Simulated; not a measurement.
Start from PbTiO3 (space group P4mm, No. 99; a = 3.860 Å, c = 4.260 Å). Axes: x, y, z lie along a, b, c of the conventional cell.

The change: uniaxial stress, 2 GPa compression along z; all other stress components relax to zero.

Levels (PAW): PBEsol (420 eV, scalar-relativistic without spin-orbit coupling); r2SCAN (500 eV, scalar-relativistic without spin-orbit coupling); HSE06 (420 eV, no spin-orbit coupling).

At the geometry relaxed with PBEsol, these levels gave the following band gaps, in shuffled order: (a) 1.64 eV, (b) 2.83 eV, (c) 1.98 eV.

**Question.** Match each gap to its level.

**Answer.** (a) PBEsol; (b) HSE06; (c) r2SCAN.

Single points use the geometry relaxed with PBEsol. HSE06 gaps are upper bounds (no full band path). With Pb present, leaving out spin-orbit coupling can change the band edges. Load acts through the strain it causes; cell and atoms are relaxed under it. Beyond what the load breaks, stability against distortions was not tested. All final runs are without spin polarisation.
